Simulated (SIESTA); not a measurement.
# SIESTA on Mg2Ir3 (P1, 25 atoms in the cell)

The first run did not converge. Several remedies were tried. Method: DFT, GGA PBEsol, numerical atomic orbitals DZP, PseudoDojo PBEsol standard norm-conserving potentials (rewritten from UPF to PSML).

Input as run:

```
# files in the folder: Mg.psml Ir.psml (PseudoDojo PBEsol standard)
SystemName  Mg2Ir3
SystemLabel mg2ir3

NumberOfAtoms                25
NumberOfSpecies              2
%block ChemicalSpeciesLabel
  1 12 Mg
  2 77 Ir
%endblock ChemicalSpeciesLabel
LatticeConstant              9.656213 Ang
%block LatticeVectors
     0.963294824   -0.268445818    0.000000000
     0.963294824    0.268445818    0.000000000
    -0.106090452    0.000000000    0.876119965
%endblock LatticeVectors
AtomicCoordinatesFormat      Ang
%block AtomicCoordinatesAndAtomicSpecies
     5.118054318   -0.010350535    0.709159584  1
    12.469134361   -0.000396602    7.738506735  1
     9.934279390   -0.015311948    3.237447803  1
     7.660691647    0.006101968    5.202409935  1
     4.965790266    0.038496317    3.750419963  1
    12.576341825   -0.018191849    4.690706774  1
     7.839355639   -0.038887734    0.031175104  1
     9.718170964    0.001153516    8.429231976  1
     0.146416582    0.007693561    1.499399817  1
    17.439307760    0.005435780    6.926329719  1
    16.124154072   -0.015563389    0.247023569  2
     1.493853299   -0.000671372    8.237959814  2
    12.187826997   -1.303164216    1.930758348  2
     5.410792634    1.319829277    6.507390469  2
     5.419250789   -1.285861482    6.495614148  2
    12.200715434    1.304185531    1.955063931  2
    -0.499322115   -0.016317710    4.256488763  2
     3.237115014    0.022995140    6.270569661  2
    14.310174018   -0.033853740    2.189422879  2
     2.024717581   -0.019464605    3.989000452  2
    15.514083621    0.013906992    4.491693711  2
     7.337954575    1.213744720    2.502722096  2
    10.255546874   -1.218265464    5.974698046  2
    10.274001361    1.259714263    5.972549206  2
     7.278887238   -1.216953826    2.514253077  2
%endblock AtomicCoordinatesAndAtomicSpecies

XC.functional                GGA
XC.authors                   PBEsol
PAO.BasisSize                DZP
PAO.EnergyShift              0.005 Ry
MeshCutoff                   300 Ry
%block kgrid.MonkhorstPack
    3   0   0  0.5
    0   3   0  0.5
    0   0   2  0.5
%endblock kgrid.MonkhorstPack
OccupationFunction           FD
ElectronicTemperature        0.1 eV

MaxSCFIterations             150
SCF.Mixer.Method             Broyden
SCF.Mixer.Weight             0.2
SCF.Mixer.History            6
SCF.DM.Tolerance             1.0E-05
Diag.ParallelOverK           true
WriteForces                  true
```

Output, abridged:

```
        iscf     Eharris(eV)        E_KS(eV)     FreeEng(eV)     dDmax    Ef(eV) dHmax(eV)
   scf:    1   -62842.974133   -62951.231786   -62951.763539  1.842112 -1.805282 16.879486
   scf:    2   -62985.932671   -62995.567126   -62995.994121  1.038039 -2.982519 11.938177
   scf:    3   -62984.907927   -63003.851368   -63004.227406  0.371387 -3.113586  8.204355
   scf:    4   -63008.957403   -63009.890656   -63010.283573  0.233181 -3.287742  2.745912
   scf:    5   -63009.651266   -63010.433049   -63010.825320  0.077585 -3.325345  2.233951
   [... 141 lines left out ...]
   scf:  147   -63011.084672   -63011.084670   -63011.501352  0.000044 -3.375516  0.001246
   scf:  148   -63011.084668   -63011.084669   -63011.501352  0.000050 -3.375514  0.001301
   scf:  149   -63011.084670   -63011.084670   -63011.501352  0.000045 -3.375515  0.001076
   scf:  150   -63011.084668   -63011.084669   -63011.501352  0.000038 -3.375515  0.000884
SCF_NOT_CONV: SCF did not converge in maximum number of steps (required).
SCF_NOT_CONV: SCF did not converge in maximum number of steps (required).
Geom step, scf iteration, dDmax, dHmax:    0   150      0.000038     0.000065
Geom step, scf iteration, dDmax, dHmax:    0   150      0.000038     0.000065

ABNORMAL_TERMINATION
ABNORMAL_TERMINATION
Stopping Program from Node:    0
Stopping Program from Node:    0
```

Task: Which changes of the SCF settings fix it?

Result: Two separate changes each gave convergence, and others may too: SCF.Mixer.Weight: 0.2 → 0.1, or SCF.Mixer.History: 6 → 15. Both runs also had MaxSCFIterations raised to 300, but converged in 27 and 22 iterations, so the higher limit was not what helped. SCF.Mix: Hamiltonian is already SIESTA's default and changes nothing. The runs marked "time limit" were cut off by the time allowed for them, so they don't show whether those changes would work.

```tsv
change	ending	iterations	energy (eV/atom)	net moment (μB/atom)
MaxSCFIterations: 150 → 300; SCF.Mixer.History: 6 → 1	time limit	50	–	–
MaxSCFIterations: 150 → 300; SCF.Mixer.Weight: 0.2 → 0.1; SCF.Mix: default → Hamiltonian	converged	27	-2520.4601	–
MaxSCFIterations: 150 → 300; SCF.Mixer.History: 6 → 15	converged	22	-2520.4601	–
MaxSCFIterations: 150 → 300; SCF.Mixer.History: 6 → 10	time limit	51	–	–
ElectronicTemperature: 0.1 eV → 0.2 eV	time limit	46	–	–
```

The starting cell comes from a database of computed structures (which also holds hypothetical and non-ambient phases and stackings), without a prior relaxation at this level. Its atoms were displaced at random from the sites of space group no. 12.
